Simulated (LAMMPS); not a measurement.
Symmetric tilt boundaries about [001] in TlBr (CsCl type) at 0 K, each the lowest of many starting structures.

Model: classical force field (static), pair style polymorphic, file TlBr_msw.poly; code LAMMPS.

```json
[
 {"rotation (°)": "22.6", "energy": "0.347 J/m²", "Σ": "13", "excess volume": "-0.19 Å", "plane": "(510)"},
 {"rotation (°)": "28.1", "energy": "0.414 J/m²", "Σ": "17", "excess volume": "-0.06 Å", "plane": "(410)"},
 {"rotation (°)": "36.9", "energy": "0.473 J/m²", "Σ": "5", "excess volume": "-0.06 Å", "plane": "(310)"},
 {"rotation (°)": "53.1", "energy": "0.648 J/m²", "Σ": "5", "excess volume": "0.05 Å", "plane": "(210)"},
 {"rotation (°)": "73.7", "energy": "0.385 J/m²", "Σ": "25", "excess volume": "-0.34 Å", "plane": "(430)"}
]
```

Caution (rows 28.1; 53.1): the lowest energy was reached by under three starts, so a lower structure may have been missed.
